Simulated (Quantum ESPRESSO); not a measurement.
The steps of a band-structure calculation for Mg14ZnSb (P-6m2, 16 atoms in the cell) with Quantum ESPRESSO.

Method of the run: PBEsol, PseudoDojo standard norm-conserving (PBESOL) pseudopotentials (plane waves; Quantum ESPRESSO 7.5).

Step 1 (scf):

```fortran
&control
  calculation = 'scf'
  prefix = 'run'
  outdir = './out'
  pseudo_dir = './'
  verbosity = 'high'
  tprnfor = .true.
  tstress = .true.
/
&system
  ibrav = 4
  A = 6.33616989
  C = 10.29863000
  nat = 16
  ntyp = 3
  ecutwfc = 85
  occupations = 'smearing'
  smearing = 'methfessel-paxton'
  degauss = 0.0099958
/
&electrons
  conv_thr = 1e-10
  mixing_beta = 0.4
/
ATOMIC_SPECIES
Mg    24.3050  Mg.upf
Zn    65.3800  Zn.upf
Sb   121.7600  Sb.upf
ATOMIC_POSITIONS crystal
Mg    0.99979000    0.49989500    0.00000000
Mg    0.50010500    0.00021000    0.00000000
Mg    0.50010500    0.49989500    0.00000000
Mg    0.99935000    0.49967500    0.50000000
Mg    0.50032500    0.00065000    0.50000000
Mg    0.50032500    0.49967500    0.50000000
Mg    0.16702000    0.83298000    0.24496000
Mg    0.66596000    0.83298000    0.75504000
Mg    0.16702000    0.33404000    0.24496000
Mg    0.16702000    0.83298000    0.75504000
Mg    0.66596000    0.83298000    0.24496000
Mg    0.16702000    0.33404000    0.75504000
Mg    0.66666667    0.33333333    0.24952000
Mg    0.66666667    0.33333333    0.75048000
Zn    0.00000000    0.00000000    0.00000000
Sb    0.00000000    0.00000000    0.50000000
K_POINTS automatic
2 2 1  0 0 0
```

Step 2 (bands):

```fortran
&control
  calculation = 'bands'
  prefix = 'run'
  outdir = './out'
  pseudo_dir = './'
  verbosity = 'high'
/
&system
  ibrav = 4
  A = 6.33616989
  C = 10.29863000
  nat = 16
  ntyp = 3
  ecutwfc = 85
  occupations = 'smearing'
  smearing = 'methfessel-paxton'
  degauss = 0.0099958
  nbnd = 102
/
&electrons
  conv_thr = 1e-10
  startingwfc = 'random'
  diago_thr_init = 1.0d-6
/
ATOMIC_SPECIES
Mg    24.3050  Mg.upf
Zn    65.3800  Zn.upf
Sb   121.7600  Sb.upf
ATOMIC_POSITIONS crystal
Mg    0.99979000    0.49989500    0.00000000
Mg    0.50010500    0.00021000    0.00000000
Mg    0.50010500    0.49989500    0.00000000
Mg    0.99935000    0.49967500    0.50000000
Mg    0.50032500    0.00065000    0.50000000
Mg    0.50032500    0.49967500    0.50000000
Mg    0.16702000    0.83298000    0.24496000
Mg    0.66596000    0.83298000    0.75504000
Mg    0.16702000    0.33404000    0.24496000
Mg    0.16702000    0.83298000    0.75504000
Mg    0.66596000    0.83298000    0.24496000
Mg    0.16702000    0.33404000    0.75504000
Mg    0.66666667    0.33333333    0.24952000
Mg    0.66666667    0.33333333    0.75048000
Zn    0.00000000    0.00000000    0.00000000
Sb    0.00000000    0.00000000    0.50000000
K_POINTS crystal_b
12
  0.00000000   0.00000000   0.00000000   6  ! G
  0.50000000   0.00000000   0.00000000   3  ! M
  0.33333333   0.33333333   0.00000000   7  ! K
  0.00000000   0.00000000   0.00000000   3  ! G
  0.00000000   0.00000000   0.50000000   6  ! A
  0.50000000   0.00000000   0.50000000   3  ! L
  0.33333333   0.33333333   0.50000000   7  ! H
  0.00000000   0.00000000   0.50000000   1  ! A
  0.50000000   0.00000000   0.50000000   3  ! L
  0.50000000   0.00000000   0.00000000   1  ! M
  0.33333333   0.33333333   0.00000000   3  ! K
  0.33333333   0.33333333   0.50000000   1  ! H
```

Step 3 (bands.x):

```fortran
&bands
  prefix = 'run'
  outdir = './out'
  filband = 'bands.dat'
  lsym = .false.
/
```

Output of bands (abridged):

```
     Atomic positions and unit cell read from directory:
     ./out/run.save/
     G-vector sticks info
     --------------------
     sticks:   dense  smooth     PW     G-vecs:    dense   smooth      PW
     Sum        3355    3355    913               255733   255733   36143

     bravais-lattice index     =            4
     lattice parameter (alat)  =      11.9736  a.u.
     unit-cell volume          =    2416.3526 (a.u.)^3
   [... lines left out ...]
     0.7183   1.9979   2.9294   2.9294   3.8440   4.3098   4.3938   4.4029
     4.4029   4.9596   4.9596   5.1318   5.1608   5.3682   5.4502   5.4502
     6.0915   6.1122   6.1122   6.1882   6.1882   7.9458   8.8697   9.2349
     9.2349   9.2830   9.2830   9.4847   9.7258   9.7258

          k = 0.0833 0.0481 0.0000 ( 32057 PWs)   bands (ev):

  -119.0346 -73.3494 -73.3494 -73.3257 -69.5741 -69.5726 -69.5725 -69.1386
   -69.1385 -69.1370 -69.1369 -69.1369 -69.1369 -69.1077 -69.1061 -69.1061
   -68.9014 -68.9014 -36.5522 -36.5515 -36.5513 -36.5411 -36.5300 -36.5297
   -36.5113 -36.5088 -36.5088 -36.1178 -36.1173 -36.1104 -36.1102 -36.1094
   -36.1092 -36.1032 -36.1031 -36.1017 -36.1016 -36.0989 -36.0989 -36.0973
   -36.0970 -36.0917 -36.0868 -36.0868 -36.0866 -36.0866 -36.0776 -36.0773
   -36.0666 -36.0664 -36.0643 -36.0611 -36.0595 -36.0595 -35.8744 -35.8744
   -35.8743 -35.8743 -35.8666 -35.8664 -22.4834 -22.4816 -22.4816 -22.4787
   -22.4787  -3.4425  -0.2632  -0.2619  -0.2563  -0.2316  -0.2309  -0.0887
     0.7523   1.8587   2.8705   3.0360   3.8204   3.8572   4.0772   4.4146
     4.9145   4.9281   4.9835   5.0458   5.1672   5.2151   5.3135   5.4173
     6.2582   6.2781   6.3875   6.5149   6.6546   7.8211   8.5386   8.7826
     9.0620   9.1748   9.3456   9.7190   9.9425   9.9622

   [... 42 blocks of this kind left out ...]
```

Output of bands.x (abridged):

```
     Reading xml data from directory:

     ./out/run.save/

     G-vector sticks info
     --------------------
     sticks:   dense  smooth     PW     G-vecs:    dense   smooth      PW
     Sum        3355    3355    913               255733   255733   36143

     Reading collected, re-writing distributed wavefunctions
     high-symmetry point:  0.0000 0.0000 0.0000   x coordinate   0.0000
     high-symmetry point:  0.5000 0.2887 0.0000   x coordinate   0.5774
     high-symmetry point:  0.3333 0.5774 0.0000   x coordinate   0.9107
     high-symmetry point:  0.0000 0.0000 0.0000   x coordinate   1.5774
     high-symmetry point:  0.0000 0.0000 0.3076   x coordinate   1.8850
     high-symmetry point:  0.5000 0.2887 0.3076   x coordinate   2.4623
     high-symmetry point:  0.3333 0.5774 0.3076   x coordinate   2.7957
     high-symmetry point:  0.0000 0.0000 0.3076   x coordinate   3.4623
     high-symmetry point:  0.5000 0.2887 0.3076   x coordinate   3.4623
     high-symmetry point:  0.5000 0.2887 0.0000   x coordinate   3.7699
     high-symmetry point:  0.3333 0.5774 0.0000   x coordinate   4.1033
     high-symmetry point:  0.3333 0.5774 0.3076   x coordinate   4.4109

     Plottable bands (eV) written to file bands.dat.gnu
     Bands written to file bands.dat

   JOB DONE.
```

The starting cell comes from a database of computed structures (which also holds hypothetical and non-ambient phases and stackings), without a prior relaxation at this level. The 2 2 1 mesh of the scf step is coarse for a metal: the bands show the steps of the run and aren't converged values. For those, use a denser mesh in step 1.
